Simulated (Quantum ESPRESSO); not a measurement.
**Worked example: self-consistent single point of SrMg3O4 (P4/mmm, 8 atoms in the cell) in Quantum ESPRESSO**

Computed with PBEsol, GBRV 1.5 ultrasoft (PBESOL) pseudopotentials (plane waves; Quantum ESPRESSO).

This input was run:

```fortran
&CONTROL
    calculation = 'scf'
    outdir = './tmp/'
    pseudo_dir = './'
    tprnfor = .true.
    tstress = .true.
/
&SYSTEM
    ibrav = 6
    celldm(1) = 6.23893080
    celldm(3) = 2.7198576405
    nat = 8
    ntyp = 3
    ecutwfc = 40
    ecutrho = 200
    occupations = 'smearing'
    smearing = 'fermi-dirac'
    degauss = 0.0036749
/
&ELECTRONS
    conv_thr = 1e-10
    mixing_beta = 0.4
/
ATOMIC_SPECIES
Sr    87.6200  sr_pbesol_v1.uspp.F.UPF
Mg    24.3050  mg_pbesol_v1.4.uspp.F.UPF
O     15.9990  o_pbesol_v1.2.uspp.F.UPF
ATOMIC_POSITIONS {crystal}
Sr    0.00000000    0.00000000    0.00000000
Mg    0.50000000    0.50000000    0.72765000
Mg    0.50000000    0.50000000    0.27235000
Mg    0.00000000    0.00000000    0.50000000
O     0.00000000    0.00000000    0.27498000
O     0.00000000    0.00000000    0.72502000
O     0.50000000    0.50000000    0.00000000
O     0.50000000    0.50000000    0.50000000
K_POINTS {automatic}
8 8 3  1 1 1
```

Log, with long lists cut:

```
     G-vector sticks info
     --------------------
     sticks:   dense  smooth     PW     G-vecs:    dense   smooth      PW
     Sum         621     497    145                31505    22613    3781

     bravais-lattice index     =            6
     lattice parameter (alat)  =       6.2389  a.u.
     unit-cell volume          =     660.5059 (a.u.)^3
     number of atoms/cell      =            8
     number of atomic types    =            3
     number of electrons       =        64.00
     number of Kohn-Sham states=           38
     kinetic-energy cutoff     =      40.0000  Ry
     charge density cutoff     =     200.0000  Ry
     scf convergence threshold =      1.0E-10
     mixing beta               =       0.4000
     number of iterations used =            8  plain     mixing
     Exchange-correlation= SLA  PW   PSX  PSC
                           (   1   4  10   8   0   0   0)

     crystal axes: (cart. coord. in units of alat)
               a(1) = (   1.000000   0.000000   0.000000 )
               a(2) = (   0.000000   1.000000   0.000000 )
               a(3) = (   0.000000   0.000000   2.719858 )

     reciprocal axes: (cart. coord. in units 2 pi/alat)
               b(1) = (  1.000000  0.000000  0.000000 )
               b(2) = (  0.000000  1.000000  0.000000 )
               b(3) = (  0.000000  0.000000  0.367666 )

     ./sr_pbesol_v1.uspp.F.UPF
     Pseudo is Ultrasoft + core correction, Zval = 10.0
     Using radial grid of  883 points,  6 beta functions with:
     Q(r) pseudized with  6 coefficients,  rinner =    1.400   1.400   1.400
                                                       1.400   1.400

     ./mg_pbesol_v1.4.uspp.F.UPF
     Pseudo is Ultrasoft, Zval = 10.0
     Using radial grid of  821 points,  7 beta functions with:
     Q(r) pseudized with  8 coefficients,  rinner =    1.200   1.200   1.200
                                                       1.200   1.200

     ./o_pbesol_v1.2.uspp.F.UPF
     Pseudo is Ultrasoft + core correction, Zval =  6.0
     Using radial grid of  737 points,  5 beta functions with:
     Q(r) pseudized with  8 coefficients,  rinner =    0.900   0.900   0.900
                                                       0.900   0.900

     atomic species   valence    mass     pseudopotential
     Sr               10.00    87.62000     Sr( 1.00)
     Mg               10.00    24.30500     Mg( 1.00)
     O                 6.00    15.99900     O ( 1.00)

     16 Sym. Ops., with inversion, found

   Cartesian axes

     site n.     atom                  positions (alat units)
         1        Sr     tau(   1) = (   0.0000000   0.0000000   0.0000000  )
         2        Mg     tau(   2) = (   0.5000000   0.5000000   1.9791044  )
         3        Mg     tau(   3) = (   0.5000000   0.5000000   0.7407532  )
         4        Mg     tau(   4) = (   0.0000000   0.0000000   1.3599288  )
         5        O      tau(   5) = (   0.0000000   0.0000000   0.7479065  )
         6        O      tau(   6) = (   0.0000000   0.0000000   1.9719512  )
         7        O      tau(   7) = (   0.5000000   0.5000000   0.0000000  )
         8        O      tau(   8) = (   0.5000000   0.5000000   1.3599288  )

     number of k points=    20  Fermi-Dirac smearing, width (Ry)=  0.0037
                       cart. coord. in units 2pi/alat
        k(    1) = (   0.0625000   0.0625000   0.0612777), wk =   0.0833333
        k(    2) = (   0.0625000   0.0625000  -0.1838332), wk =   0.0416667
        k(    3) = (   0.0625000   0.1875000   0.0612777), wk =   0.1666667
   [... 17 lines left out ...]

     Dense  grid:    31505 G-vectors     FFT dimensions: (  30,  30,  80)

     Smooth grid:    22613 G-vectors     FFT dimensions: (  25,  25,  72)

     Initial potential from superposition of free atoms

     starting charge      63.0685, renormalised to      64.0000

     negative rho (up, down):  6.124E-02 0.000E+00

     Self-consistent Calculation

     iteration #  1     ecut=    40.00 Ry     beta= 0.40
     Davidson diagonalization with overlap
     ethr =  1.00E-02,  avg # of iterations =  4.8

     negative rho (up, down):  6.124E-02 0.000E+00

     total energy              =    -574.78460996 Ry
     estimated scf accuracy    <       1.77960560 Ry

     iteration #  2     ecut=    40.00 Ry     beta= 0.40
     Davidson diagonalization with overlap
     ethr =  2.78E-03,  avg # of iterations =  2.0

     negative rho (up, down):  6.182E-02 0.000E+00

     total energy              =    -575.21269801 Ry
     estimated scf accuracy    <       0.19479641 Ry

     iteration #  3     ecut=    40.00 Ry     beta= 0.40
     Davidson diagonalization with overlap
     ethr =  3.04E-04,  avg # of iterations =  3.4

     negative rho (up, down):  6.268E-02 0.000E+00

     total energy              =    -575.21931852 Ry
     estimated scf accuracy    <       0.03073274 Ry

   [... 8 blocks of this kind left out ...]

     iteration # 12     ecut=    40.00 Ry     beta= 0.40
     Davidson diagonalization with overlap
     ethr =  1.30E-11,  avg # of iterations =  2.8

     negative rho (up, down):  6.291E-02 0.000E+00

     total energy              =    -575.22209160 Ry
     estimated scf accuracy    <          9.5E-10 Ry

     iteration # 13     ecut=    40.00 Ry     beta= 0.40
     Davidson diagonalization with overlap
     ethr =  1.48E-12,  avg # of iterations =  2.0

     negative rho (up, down):  6.291E-02 0.000E+00

     End of self-consistent calculation

          k = 0.0625 0.0625 0.0613 (  2809 PWs)   bands (ev):

   -66.3828 -66.3828 -65.5930 -33.3425 -33.3424 -33.3424 -33.3423 -33.3314
   -33.3302 -32.5788 -32.5788 -32.5202 -24.0781  -9.5238  -9.2026  -8.6012
    -8.4202  -6.0791  -5.9554  -5.6665   3.8721   4.4977   4.8967   5.3109
     5.4788   5.8115   5.9557   6.2060   6.4989   6.5047   6.9334   7.2414
    10.0722  11.8173  12.0684  13.6005  15.2931  15.7642

          k = 0.0625 0.0625-0.1838 (  2822 PWs)   bands (ev):

   -66.3828 -66.3828 -65.5930 -33.3425 -33.3424 -33.3424 -33.3423 -33.3313
   -33.3303 -32.5788 -32.5788 -32.5202 -24.0782  -9.6104  -8.9818  -8.7356
    -8.4260  -6.0744  -5.9554  -5.6665   3.7619   4.6899   5.2910   5.3016
     5.4023   5.5342   5.8555   6.0678   6.4757   6.5328   6.9401   7.2383
    10.9245  10.9717  11.8224  14.1918  15.0845  15.9355

   [... 18 blocks of this kind left out ...]

     the Fermi energy is     8.8271 ev

!    total energy              =    -575.22209160 Ry
     estimated scf accuracy    <          1.5E-11 Ry
     smearing contrib. (-TS)   =      -0.00000000 Ry
     internal energy E=F+TS    =    -575.22209160 Ry

     The total energy is F=E-TS. E is the sum of the following terms:
     one-electron contribution =    -315.69066940 Ry
     hartree contribution      =     177.73808659 Ry
     xc contribution           =     -97.44315781 Ry
     ewald contribution        =    -339.82635098 Ry

     convergence has been achieved in  13 iterations

     negative rho (up, down):  6.291E-02 0.000E+00

     Forces acting on atoms (cartesian axes, Ry/au):

     atom    1 type  1   force =     0.00000000    0.00000000    0.00000000
     atom    2 type  2   force =     0.00000000    0.00000000   -0.00353492
     atom    3 type  2   force =     0.00000000    0.00000000    0.00353492
     atom    4 type  2   force =     0.00000000    0.00000000    0.00000000
     atom    5 type  3   force =     0.00000000    0.00000000    0.00073169
     atom    6 type  3   force =     0.00000000    0.00000000   -0.00073169
     atom    7 type  3   force =     0.00000000    0.00000000    0.00000000
     atom    8 type  3   force =     0.00000000    0.00000000    0.00000000

     Total force =     0.005105     Total SCF correction =     0.000003

     negative rho (up, down):  6.291E-02 0.000E+00
          total   stress  (Ry/bohr**3)                   (kbar)     P=      -43.01
  -0.00028338   0.00000000   0.00000000          -41.69        0.00        0.00
   0.00000000  -0.00028338   0.00000000            0.00      -41.69        0.00
   0.00000000   0.00000000  -0.00031045            0.00        0.00      -45.67

   JOB DONE.
```

The run converged in 13 iterations.

The starting cell comes from a database of computed structures (which also holds hypothetical and non-ambient phases and stackings), without a prior relaxation at this level. With a pressure of about -4 GPa the cell is away from its equilibrium volume at this level.

Cost on one core of a shared machine: roughly 60 s.
